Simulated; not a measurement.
**Several settings converged on a (110) slab of CsAu (cut from a parent of space group no. 221; 8 atoms in the cell)**

```xyz
8
Lattice="4.3043 0.0000 0.0000 0.0000 6.0871 0.0000 0.0000 0.0000 23.1307" Properties=species:S:1:pos:R:3 pbc="T T T"
Cs     0.0000     3.0436     7.0000
Au     2.1521     0.0000     7.0000
Cs     0.0000     0.0000    10.0436
Au     2.1521     3.0436    10.0436
Cs     0.0000     3.0436    13.0872
Au     2.1521     0.0000    13.0872
Cs     0.0000     0.0000    16.1307
Au     2.1521     3.0436    16.1307
```

Base method: LDA (PW92), default PAW files made with PBE (plane waves).

Base settings: basis.ecutwfc = 420 eV; kpoints.mp_grid.grid = 4 3 1; hamiltonian.xc = lda; hamiltonian.pseudopotentials = {kind: paw} (the program's default PAW files); scf.occupations.method = fermi_dirac; scf.occupations.width = 0.02 eV.

The count of work is k-points × plane waves × bands × iterations; it is no time. Core times come from one kind of shared machine, to one figure; runs under 30 s give none.

**The vacuum**

The mesh stays at the base's, so the ladder's end is converged at best in this setting alone.

Only quantities that move along the ladder and can be compared are tabulated.

```csv
vacuum between outermost atoms (Å),free energy less the last step's (meV/atom),largest difference of a force vector from the last step's (eV/Å),gap on the mesh (eV),count of work / last
3.0,-98.73,0.257,0.920,0.27
4.0,-44.73,0.216,1.107,0.29
5.0,-14.58,0.088,1.275,0.41
6.0,-4.44,0.029,1.363,0.39
7.0,-1.40,0.009,1.398,0.41
8.0,-0.46,0.003,1.410,0.44
10.0,-0.05,0.000,1.415,0.49
12.0,0.00,0.000,1.416,0.54
14.0,0.01,0.000,1.416,0.59
17.0,0.01,0.000,1.416,0.67
20.0,0.01,0.000,1.416,0.74
25.0,0.01,0.000,1.416,0.87
30.0,0.00,0.000,1.416,1.0
```

Smallest vacuum between outermost atoms (Å) that holds the gap on the mesh within 0.01 eV of the last step, with all finer ones: 8.0, at 0.44 of the last step's count of work; the step before is off by 0.018 eV.

Smallest vacuum between outermost atoms (Å) that holds the forces within 0.01 eV/Å of the last step, with all finer ones: 7.0, at 0.41 of the last step's count of work; the step before is off by 0.029 eV/Å.

Smallest vacuum between outermost atoms (Å) that holds the free energy within 2 meV/atom of the last step, with all finer ones: 7.0, at 0.41 of the last step's count of work; the step before is off by 4.4 meV/atom.

**The plane-wave cutoff**

The mesh stays at the base's, so the ladder's end is converged at best in this setting alone.

Only quantities that move along the ladder and can be compared are tabulated.

| basis.ecutwfc | free energy less the last step's (meV/atom) | largest difference of a force vector from the last step's (eV/Å) | gap on the mesh (eV) | count of work / last |
|---|---|---|---|---|
| 210 eV | 3329.15 | 0.049 | 1.394 | 0.14 |
| 250 eV | 675.37 | 0.021 | 1.408 | 0.16 |
| 295 eV | 80.14 | 0.001 | 1.414 | 0.21 |
| 355 eV | 2.21 | 0.000 | 1.416 | 0.28 |
| 420 eV | 0.63 | 0.000 | 1.416 | 0.35 |
| 505 eV | 0.19 | 0.000 | 1.416 | 0.47 |
| 630 eV | 0.07 | 0.000 | 1.416 | 0.65 |
| 840 eV | 0.00 | 0.000 | 1.416 | 1.0 |

Coarsest basis.ecutwfc that holds the gap on the mesh within 0.01 eV of the last step, with all finer ones: 250 eV, at 0.16 of the last step's count of work; the step before is off by 0.022 eV.

Coarsest basis.ecutwfc that holds the forces within 0.005 eV/Å of the last step, with all finer ones: 295 eV, at 0.21 of the last step's count of work; the step before is off by 0.021 eV/Å.

Coarsest basis.ecutwfc that holds the free energy within 2 meV/atom of the last step, with all finer ones: 420 eV, at 0.35 of the last step's count of work; the step before is off by 2.2 meV/atom.

**The depth of the relaxed slab**

On a (110) slab of CsAu (cut from a parent of space group no. 221; 2 atoms in the cell), and deeper slabs.

In this ladder: relax = atoms; relax.f_tol = 0.02 eV/Å.

Surface energy = (E_slab − N e_bulk)/2A, with e_bulk from the bulk crystal on its finest mesh (120 k-points); errors per atom of slab and bulk, whose meshes differ, grow with N. The bulk crystal keeps the database's lattice, which is stretched for LDA, while the slabs' layers can move closer together. The strain energy so released also grows with N and lowers the surface energy. The slab of 2 atoms is a single flat layer, which symmetry keeps flat.

The mesh stays at the base's, so the ladder's end is converged at best in this setting alone.

Only quantities that move along the ladder and can be compared are tabulated.

| atoms | surface energy (J/m²) | gap on the mesh (eV) | relaxation steps | core time / last (rough) |
|---|---|---|---|---|
| 2 | 0.278 | 2.006 | 1 | – |
| 4 | 0.196 | 1.561 | 7 | 0.3 |
| 6 | 0.196 | 1.512 | 5 | 0.4 |
| 10 | 0.151 | 1.180 | 6 | 1 |

Smallest size that holds the surface energy: not settled: it is level from 4 to 6 atoms, then falls to 0.151 J/m² at 10. The released strain energy and the differing meshes of slab and bulk can both shift it as the slab deepens. A bulk lattice relaxed with the same functional is needed first.

Smallest size that holds the gap on the mesh within 0.1 eV: not settled: the last two steps still differ by 0.33 eV, over half the tolerance, so the ladder does not show it.

On the base run: the starting cell comes from a database of computed structures (which also holds hypothetical and non-ambient phases and stackings), without a prior relaxation at this level. The slab is cut from that crystal, and its faces are unrelaxed. Its lattice was rescaled by up to half a per cent. Spin-orbit coupling is off.

Keys are those of the program.
